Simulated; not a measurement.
Cost and result by functional for the surface energy of the (10-11) surface of epsilon TaN in its 1x1 cell (cut with top plane N, bottom plane N), outermost plane spacing 0.55 Å in the ideal cut, in the program (plane waves, PAW). Single points on the PBE structure, on one kind of machine; costs are rough ratios of the slab run's core time (references not counted) to the cheapest single point. r2SCAN's cost holds its higher cutoff (500 against 420 eV). Differences are taken against r2SCAN for comparison alone: no measured value is at hand, so the table doesn't rank accuracy.

Set-up: 30 atoms, N15Ta15, 11.7 Å thick at the start; mesh 8x7x1; 0.1 eV smearing; dipole correction on; all atoms relaxed; held to the start's symmetry, so lower structures may exist; no spin, no spin-orbit, no U. These notes are the PBE run's.

| functional | relative cost | surface energy (J/m²) | less r2SCAN (J/m²) |
|---|---|---|---|
| LDA | 1 | 2.90 | 0.32 |
| PBEsol | 1 | 2.69 | 0.11 |
| RPBE | 1 | 2.08 | -0.51 |
| r2SCAN | 2 | 2.59 | 0.00 |
| PBE (the relaxed run's value) | – | 2.33 | -0.25 |

The values span 0.82 J/m², while the single points' costs differ by a factor of roughly 2. Differences are of unrounded values.

The program is an electronic-structure code.
